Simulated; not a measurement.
Worked sum: surface energy of the Ga(010) slab, the mean of its two faces

This concerns the surface energy of the Ga(010) slab, the mean of its two faces. Reaction: 16 Ga (Cmce) → cell A.

A: a slab of Ga (Cmce) cut along (010), 16 atoms, square cell of 4.58 Å (21.0 Å²), symmetry Pmna within 0.02 Å, 13.4 Å thick under 16 Å of vacuum, in-plane vectors held at the crystal's; planes from bottom to top: Ga2 × 8; all atoms within 0.5 Å of the crystal's sites, in a cell too small to show a reconstruction; spin state with PBE: run without spin.

Setting: static, neutral cells (PAW) whose structures rest at the PBE level. The program runs with its PAW set soft_1. Other levels take these structures. The lattices are those relaxed with PBE, so at other levels the solids can be strained, which adds to the spread. A dispersion term (D3(BJ), or D4 for r2SCAN) was computed beside these levels and is taken off wherever the name lacks it. Space groups of crystals are read within 0.01 Å.

Total energies of the cells in eV, at zero smearing width. They compare only within one column; the weights balance every element.

```csv
cell,atoms,weight,PBE,PBEsol
A: Ga(010) slab,16,+1,-60526.17822,-59888.34890
Ga (Cmce),4,−4,-15132.10090,-14972.77010
```

PBE: (-60526.17822) − 4 × (-15132.10090) = 2.2254 eV; dividing by 2 × 21.003 Å² and converting at 16.022 J/m² per eV/Å² gives 0.85 J/m².

PBEsol: (-59888.34890) − 4 × (-14972.77010) = 2.7315 eV; dividing by 2 × 21.003 Å² and converting at 16.022 J/m² per eV/Å² gives 1.04 J/m².
